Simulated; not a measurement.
Cell of (GaP)6/(GaAs)14 zinc blende (001) superlattice on GaAs, with its geometry taken from a PBE run:

```yaml
crystal:
  lattice:
    - [4.06417, 0.00000, 0.00000]
    - [0.00000, 4.06417, 0.00000]
    - [0.00000, 0.00000, 56.07826]
  atoms:
    - { symbol: Ga, position: [0.00000, 0.00000, 0.00047] }
    - { symbol: P, position: [0.50000, 0.00000, 0.02416] }
    - { symbol: Ga, position: [0.50000, 0.50000, 0.04784] }
    - { symbol: P, position: [0.00000, 0.50000, 0.07147] }
    - { symbol: Ga, position: [0.00000, 0.00000, 0.09511] }
    - { symbol: P, position: [0.50000, 0.00000, 0.11875] }
    - { symbol: Ga, position: [0.50000, 0.50000, 0.14239] }
    - { symbol: P, position: [0.00000, 0.50000, 0.16603] }
    - { symbol: Ga, position: [0.00000, 0.00000, 0.18967] }
    - { symbol: P, position: [0.50000, 0.00000, 0.21330] }
    - { symbol: Ga, position: [0.50000, 0.50000, 0.23694] }
    - { symbol: P, position: [0.00000, 0.50000, 0.26062] }
    - { symbol: Ga, position: [0.00000, 0.00000, 0.28431] }
    - { symbol: As, position: [0.50000, 0.00000, 0.30986] }
    - { symbol: Ga, position: [0.50000, 0.50000, 0.33541] }
    - { symbol: As, position: [0.00000, 0.50000, 0.36101] }
    - { symbol: Ga, position: [0.00000, 0.00000, 0.38661] }
    - { symbol: As, position: [0.50000, 0.00000, 0.41220] }
    - { symbol: Ga, position: [0.50000, 0.50000, 0.43779] }
    - { symbol: As, position: [0.00000, 0.50000, 0.46337] }
    - { symbol: Ga, position: [0.00000, 0.00000, 0.48896] }
    - { symbol: As, position: [0.50000, 0.00000, 0.51453] }
    - { symbol: Ga, position: [0.50000, 0.50000, 0.54011] }
    - { symbol: As, position: [0.00000, 0.50000, 0.56568] }
    - { symbol: Ga, position: [0.00000, 0.00000, 0.59125] }
    - { symbol: As, position: [0.50000, 0.00000, 0.61682] }
    - { symbol: Ga, position: [0.50000, 0.50000, 0.64239] }
    - { symbol: As, position: [0.00000, 0.50000, 0.66796] }
    - { symbol: Ga, position: [0.00000, 0.00000, 0.69353] }
    - { symbol: As, position: [0.50000, 0.00000, 0.71910] }
    - { symbol: Ga, position: [0.50000, 0.50000, 0.74467] }
    - { symbol: As, position: [0.00000, 0.50000, 0.77024] }
    - { symbol: Ga, position: [0.00000, 0.00000, 0.79582] }
    - { symbol: As, position: [0.50000, 0.00000, 0.82140] }
    - { symbol: Ga, position: [0.50000, 0.50000, 0.84698] }
    - { symbol: As, position: [0.00000, 0.50000, 0.87257] }
    - { symbol: Ga, position: [0.00000, 0.00000, 0.89817] }
    - { symbol: As, position: [0.50000, 0.00000, 0.92376] }
    - { symbol: Ga, position: [0.50000, 0.50000, 0.94937] }
    - { symbol: As, position: [0.00000, 0.50000, 0.97491] }
```

Level of theory: HSE06 (plane waves to 420 eV, PAW). No spin–orbit coupling. Its k-point mesh 4×4×1, Fermi–Dirac width 0.01 eV. HSE06 ran on meshes of its own (4×4×1); its edges and gaps are taken over the mesh and over extra points off it, mostly where PBE has its edges.

Task: Give the plane-averaged electrostatic potential energy of an electron along the normal (the smooth PAW potential), about its mean over the cell. Read it at single points about 1 Å apart. This is too coarse to follow the oscillation from one atomic plane to the next, so slow drifts of the listed peaks and dips within a layer come from the sampling and show no electric field or band bending.

Result: 
```
z (Å) | V (eV)
    0.000 | ##################### -0.11
    0.897 | ########### -1.66
    1.944 | ################ -0.99
    2.841 | ##################### -0.16
    3.739 | #### -2.72
    4.785 | #################### -0.36
    5.683 | ##################### -0.17
    6.580 |  -3.38
    7.627 | ##################### -0.18
    8.524 | #################### -0.34
    9.421 |  -3.32
   10.468 | ##################### -0.17
   11.365 | ################ -0.97
   12.262 | ##### -2.56
   13.309 | ##################### -0.16
   14.206 | ######### -1.94
   15.104 | ############ -1.49
   16.151 | ###################### -0.05
   17.048 | ############################## 1.19
   17.945 | ######################## 0.22
   18.992 | ###################### -0.04
   19.889 | ############################# 1.09
   20.786 | ######################## 0.34
   21.833 | ###################### -0.04
   22.730 | ############################# 0.97
   23.628 | ######################### 0.45
   24.674 | ###################### -0.05
   25.572 | ############################ 0.84
   26.469 | ########################## 0.56
   27.516 | ###################### -0.06
   28.413 | ########################### 0.73
   29.460 | ####################### 0.12
   30.357 | ###################### -0.06
   31.254 | ########################## 0.62
   32.301 | ######################## 0.20
   33.198 | ###################### -0.06
   34.096 | ########################## 0.51
   35.142 | ######################## 0.29
   36.040 | ###################### -0.07
   36.937 | ######################### 0.40
   37.984 | ######################### 0.39
   38.881 | ###################### -0.07
   39.778 | ######################## 0.31
   40.825 | ######################### 0.49
   41.722 | ###################### -0.06
   42.619 | ######################## 0.22
   43.666 | ########################## 0.60
   44.564 | ###################### -0.06
   45.461 | ####################### 0.13
   46.508 | ########################### 0.71
   47.405 | ###################### -0.06
   48.302 | ####################### 0.06
   49.349 | ############################ 0.83
   50.246 | ###################### -0.05
   51.143 | ###################### -0.01
   52.190 | ############################ 0.96
   53.087 | ###################### -0.05
   53.985 | ###################### -0.08
   55.031 | ############################# 1.06
   55.929 | ###################### -0.06
```
